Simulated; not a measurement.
**A computed series for K: response to strain**

The reference is K in the bcc (W type) structure (space group Im-3m, No. 229; a = 5.288 Å; relaxed with 0.1 eV smearing).

Strains are applied to the cell and any free atomic positions relax.

Method: PBE, PAW, cutoff 420 eV, without spin-orbit coupling.

Notes on the quantities. energy relative to the base: free energy F.

```csv
change,energy relative to the base,volume per atom,pressure
base,0 meV/atom,73.94 Å³,0.0 GPa
isotropic strain −3.00 %,?,67.48 Å³,?
isotropic strain −2.50 %,+4.9 meV/atom,68.53 Å³,0.3 GPa
isotropic strain −2.00 %,+3.1 meV/atom,69.59 Å³,0.2 GPa
isotropic strain −1.50 %,+1.7 meV/atom,70.66 Å³,0.2 GPa
isotropic strain −1.00 %,+0.8 meV/atom,71.74 Å³,0.1 GPa
isotropic strain +0.50 %,+0.2 meV/atom,75.05 Å³,-0.1 GPa
isotropic strain +1.00 %,+0.7 meV/atom,76.18 Å³,-0.1 GPa
isotropic strain +2.50 %,+4.3 meV/atom,79.62 Å³,-0.2 GPa
isotropic strain +3.00 %,+6.1 meV/atom,80.79 Å³,-0.3 GPa
```

What belongs in the blanks?


- isotropic strain −3.00 %, energy relative to the base: +7.2 meV/atom
- isotropic strain −3.00 %, pressure: 0.4 GPa

No phonon test of stability was made.
